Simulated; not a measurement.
Start of a relaxation of (BeTe)12/(MgSe)6 zinc blende (111) superlattice on MgSe (MgSe held in this type, which need not be the stable form):

```xyz
36
Lattice="4.2391 0.0000 0.0000 -2.1195 3.6712 0.0000 0.0000 0.0000 58.3003" Properties=species:S:1:pos:R:3 pbc="T T T"
Be     0.0000     0.0000     0.0000
Te     0.0000     0.0000     2.3458
Be     0.0000     2.4474     3.1278
Te     0.0000     2.4474     5.4736
Be     2.1195     1.2237     6.2555
Te     2.1195     1.2237     8.6014
Be     0.0000     0.0000     9.3833
Te     0.0000     0.0000    11.7291
Be     0.0000     2.4474    12.5111
Te     0.0000     2.4474    14.8569
Be     2.1195     1.2237    15.6388
Te     2.1195     1.2237    17.9846
Be     0.0000     0.0000    18.7666
Te     0.0000     0.0000    21.1124
Be     0.0000     2.4474    21.8943
Te     0.0000     2.4474    24.2402
Be     2.1195     1.2237    25.0221
Te     2.1195     1.2237    27.3679
Be     0.0000     0.0000    28.1499
Te     0.0000     0.0000    30.4957
Be     0.0000     2.4474    31.2776
Te     0.0000     2.4474    33.6235
Be     2.1195     1.2237    34.4054
Te     2.1195     1.2237    36.7512
Mg     0.0000     0.0000    37.5748
Se     0.0000     0.0000    40.1707
Mg     0.0000     2.4474    41.0360
Se     0.0000     2.4474    43.6319
Mg     2.1195     1.2237    44.4972
Se     2.1195     1.2237    47.0931
Mg     0.0000     0.0000    47.9584
Se     0.0000     0.0000    50.5543
Mg     0.0000     2.4474    51.4196
Se     0.0000     2.4474    54.0155
Mg     2.1195     1.2237    54.8808
Se     2.1195     1.2237    57.4767
```

Calculation: PBE (plane waves to 420 eV, PAW). No spin–orbit coupling. Its k-point mesh 9×9×1, Fermi–Dirac width 0.01 eV.

Held fixed: cell quantities a, b, angles; free forces relaxed under 0.02 eV/Å.

### Question
What does it relax into, and how much energy is released?

### Answer
The energy falls by 0.700 eV, and the end has space group P3m1, which the start had and the run cannot lower.

```xyz
36
Lattice="4.2391 0.0000 0.0000 -2.1195 3.6712 0.0000 0.0000 0.0000 59.3656" Properties=species:S:1:pos:R:3 pbc="T T T"
Be     0.0000     0.0000    -0.2063
Te     0.0000     0.0000     2.2298
Be     0.0000     2.4474     2.9771
Te     0.0000     2.4474     5.4291
Be     2.1195     1.2237     6.1823
Te     2.1195     1.2237     8.6331
Be     0.0000     0.0000     9.3861
Te     0.0000     0.0000    11.8365
Be     0.0000     2.4474    12.5893
Te     0.0000     2.4474    15.0392
Be     2.1195     1.2237    15.7918
Te     2.1195     1.2237    18.2414
Be     0.0000     0.0000    18.9937
Te     0.0000     0.0000    21.4430
Be     0.0000     2.4474    22.1951
Te     0.0000     2.4474    24.6441
Be     2.1195     1.2237    25.3961
Te     2.1195     1.2237    27.8450
Be     0.0000     0.0000    28.5967
Te     0.0000     0.0000    31.0457
Be     0.0000     2.4474    31.7976
Te     0.0000     2.4474    34.2472
Be     2.1195     1.2237    34.9936
Te     2.1195     1.2237    37.4388
Mg     0.0000     0.0000    38.6343
Se     0.0000     0.0000    41.2159
Mg     0.0000     2.4474    42.0949
Se     0.0000     2.4474    44.6786
Mg     2.1195     1.2237    45.5595
Se     2.1195     1.2237    48.1432
Mg     0.0000     0.0000    49.0244
Se     0.0000     0.0000    51.6087
Mg     0.0000     2.4474    52.4904
Se     0.0000     2.4474    55.0757
Mg     2.1195     1.2237    55.9554
Se     2.1195     1.2237    58.5567
```
